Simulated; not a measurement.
Cell of (BaS)6/(NaI)6 rock salt (001) superlattice on NaI, with its geometry taken from a PBE run:

```xyz
24
Lattice="4.6174 0.0000 0.0000 0.0000 4.6174 0.0000 0.0000 0.0000 38.9452" Properties=species:S:1:pos:R:3 pbc="T T T"
Ba     0.0000     0.0000     0.0900
S      2.3087     2.3087     0.0392
Ba     2.3087     2.3087     3.2280
S      0.0000     0.0000     3.2423
Ba     0.0000     0.0000     6.4331
S      2.3087     2.3087     6.4291
Ba     2.3087     2.3087     9.6233
S      0.0000     0.0000     9.6273
Ba     0.0000     0.0000    12.8284
S      2.3087     2.3087    12.8141
Ba     2.3087     2.3087    15.9664
S      0.0000     0.0000    16.0172
Na     0.0000     0.0000    18.9976
I      2.3087     2.3087    19.4316
Na     2.3087     2.3087    22.6882
I      0.0000     0.0000    22.5592
Na     0.0000     0.0000    25.8259
I      2.3087     2.3087    25.8919
Na     2.3087     2.3087    29.1756
I      0.0000     0.0000    29.1097
Na     0.0000     0.0000    32.3133
I      2.3087     2.3087    32.4423
Na     2.3087     2.3087    36.0039
I      0.0000     0.0000    35.5700
```

Level of theory: r2SCAN (plane waves to 500 eV, PAW). Scalar-relativistic, without spin–orbit coupling. Its k-point mesh 5×5×1, Fermi–Dirac width 0.01 eV.

Problem. Give the plane-averaged electrostatic potential energy of an electron along the normal (the smooth PAW potential), about its mean over the cell.

Solution. 
```json
[
 {"z (Å)": "0.000", "V (eV)": "-7.64"},
 {"z (Å)": "0.270", "V (eV)": "-7.24"},
 {"z (Å)": "0.676", "V (eV)": "-3.15"},
 {"z (Å)": "0.947", "V (eV)": "0.36"},
 {"z (Å)": "1.352", "V (eV)": "3.16"},
 {"z (Å)": "1.623", "V (eV)": "3.59"},
 {"z (Å)": "1.893", "V (eV)": "3.31"},
 {"z (Å)": "2.299", "V (eV)": "0.93"},
 {"z (Å)": "2.569", "V (eV)": "-2.47"},
 {"z (Å)": "2.975", "V (eV)": "-7.06"},
 {"z (Å)": "3.245", "V (eV)": "-7.83"},
 {"z (Å)": "3.651", "V (eV)": "-5.73"},
 {"z (Å)": "3.922", "V (eV)": "-2.15"},
 {"z (Å)": "4.192", "V (eV)": "1.24"},
 {"z (Å)": "4.598", "V (eV)": "3.46"},
 {"z (Å)": "4.868", "V (eV)": "3.71"},
 {"z (Å)": "5.274", "V (eV)": "2.72"},
 {"z (Å)": "5.544", "V (eV)": "0.49"},
 {"z (Å)": "5.815", "V (eV)": "-3.15"},
 {"z (Å)": "6.220", "V (eV)": "-7.30"},
 {"z (Å)": "6.491", "V (eV)": "-7.77"},
 {"z (Å)": "6.897", "V (eV)": "-5.16"},
 {"z (Å)": "7.167", "V (eV)": "-1.45"},
 {"z (Å)": "7.437", "V (eV)": "1.65"},
 {"z (Å)": "7.843", "V (eV)": "3.53"},
 {"z (Å)": "8.114", "V (eV)": "3.65"},
 {"z (Å)": "8.519", "V (eV)": "2.39"},
 {"z (Å)": "8.790", "V (eV)": "-0.13"},
 {"z (Å)": "9.195", "V (eV)": "-5.57"},
 {"z (Å)": "9.466", "V (eV)": "-7.52"},
 {"z (Å)": "9.736", "V (eV)": "-7.67"},
 {"z (Å)": "10.142", "V (eV)": "-4.52"},
 {"z (Å)": "10.412", "V (eV)": "-0.73"},
 {"z (Å)": "10.818", "V (eV)": "2.90"},
 {"z (Å)": "11.089", "V (eV)": "3.63"},
 {"z (Å)": "11.359", "V (eV)": "3.63"},
 {"z (Å)": "11.765", "V (eV)": "2.09"},
 {"z (Å)": "12.035", "V (eV)": "-0.75"},
 {"z (Å)": "12.441", "V (eV)": "-6.09"},
 {"z (Å)": "12.711", "V (eV)": "-7.69"},
 {"z (Å)": "12.982", "V (eV)": "-7.55"},
 {"z (Å)": "13.387", "V (eV)": "-3.89"},
 {"z (Å)": "13.658", "V (eV)": "-0.17"},
 {"z (Å)": "14.064", "V (eV)": "3.01"},
 {"z (Å)": "14.334", "V (eV)": "3.57"},
 {"z (Å)": "14.740", "V (eV)": "3.04"},
 {"z (Å)": "15.010", "V (eV)": "1.35"},
 {"z (Å)": "15.281", "V (eV)": "-1.76"},
 {"z (Å)": "15.686", "V (eV)": "-6.63"},
 {"z (Å)": "15.957", "V (eV)": "-7.69"},
 {"z (Å)": "16.362", "V (eV)": "-6.04"},
 {"z (Å)": "16.633", "V (eV)": "-2.66"},
 {"z (Å)": "16.903", "V (eV)": "1.02"},
 {"z (Å)": "17.309", "V (eV)": "3.67"},
 {"z (Å)": "17.579", "V (eV)": "4.15"},
 {"z (Å)": "17.985", "V (eV)": "3.86"},
 {"z (Å)": "18.256", "V (eV)": "2.84"},
 {"z (Å)": "18.526", "V (eV)": "0.28"},
 {"z (Å)": "18.932", "V (eV)": "-3.68"},
 {"z (Å)": "19.202", "V (eV)": "-3.05"},
 {"z (Å)": "19.608", "V (eV)": "-0.38"},
 {"z (Å)": "19.878", "V (eV)": "0.32"},
 {"z (Å)": "20.284", "V (eV)": "2.58"},
 {"z (Å)": "20.554", "V (eV)": "4.37"},
 {"z (Å)": "20.825", "V (eV)": "5.13"},
 {"z (Å)": "21.231", "V (eV)": "4.95"},
 {"z (Å)": "21.501", "V (eV)": "3.87"},
 {"z (Å)": "21.907", "V (eV)": "0.82"},
 {"z (Å)": "22.177", "V (eV)": "-0.79"},
 {"z (Å)": "22.448", "V (eV)": "-2.33"},
 {"z (Å)": "22.853", "V (eV)": "-2.94"},
 {"z (Å)": "23.124", "V (eV)": "-1.16"},
 {"z (Å)": "23.529", "V (eV)": "2.70"},
 {"z (Å)": "23.800", "V (eV)": "4.31"},
 {"z (Å)": "24.070", "V (eV)": "4.96"},
 {"z (Å)": "24.476", "V (eV)": "4.83"},
 {"z (Å)": "24.746", "V (eV)": "3.95"},
 {"z (Å)": "25.152", "V (eV)": "0.76"},
 {"z (Å)": "25.423", "V (eV)": "-1.59"},
 {"z (Å)": "25.828", "V (eV)": "-3.14"},
 {"z (Å)": "26.099", "V (eV)": "-2.31"},
 {"z (Å)": "26.369", "V (eV)": "-0.65"},
 {"z (Å)": "26.775", "V (eV)": "2.39"},
 {"z (Å)": "27.045", "V (eV)": "4.23"},
 {"z (Å)": "27.451", "V (eV)": "5.15"},
 {"z (Å)": "27.721", "V (eV)": "4.96"},
 {"z (Å)": "27.992", "V (eV)": "4.05"},
 {"z (Å)": "28.398", "V (eV)": "1.00"},
 {"z (Å)": "28.668", "V (eV)": "-0.89"},
 {"z (Å)": "29.074", "V (eV)": "-2.98"},
 {"z (Å)": "29.344", "V (eV)": "-2.93"},
 {"z (Å)": "29.615", "V (eV)": "-1.31"},
 {"z (Å)": "30.020", "V (eV)": "2.29"},
 {"z (Å)": "30.291", "V (eV)": "4.12"},
 {"z (Å)": "30.696", "V (eV)": "5.04"},
 {"z (Å)": "30.967", "V (eV)": "4.91"},
 {"z (Å)": "31.372", "V (eV)": "3.44"},
 {"z (Å)": "31.643", "V (eV)": "1.14"},
 {"z (Å)": "31.913", "V (eV)": "-1.47"},
 {"z (Å)": "32.319", "V (eV)": "-3.11"},
 {"z (Å)": "32.590", "V (eV)": "-2.14"},
 {"z (Å)": "32.995", "V (eV)": "0.20"},
 {"z (Å)": "33.266", "V (eV)": "2.10"},
 {"z (Å)": "33.536", "V (eV)": "4.08"},
 {"z (Å)": "33.942", "V (eV)": "5.20"},
 {"z (Å)": "34.212", "V (eV)": "5.08"},
 {"z (Å)": "34.618", "V (eV)": "3.33"},
 {"z (Å)": "34.888", "V (eV)": "1.37"},
 {"z (Å)": "35.159", "V (eV)": "0.23"},
 {"z (Å)": "35.564", "V (eV)": "-1.30"},
 {"z (Å)": "35.835", "V (eV)": "-3.27"},
 {"z (Å)": "36.241", "V (eV)": "-2.56"},
 {"z (Å)": "36.511", "V (eV)": "0.72"},
 {"z (Å)": "36.917", "V (eV)": "3.59"},
 {"z (Å)": "37.187", "V (eV)": "4.13"},
 {"z (Å)": "37.458", "V (eV)": "4.12"},
 {"z (Å)": "37.863", "V (eV)": "2.96"},
 {"z (Å)": "38.134", "V (eV)": "0.61"},
 {"z (Å)": "38.539", "V (eV)": "-4.99"},
 {"z (Å)": "38.810", "V (eV)": "-7.22"}
]
```
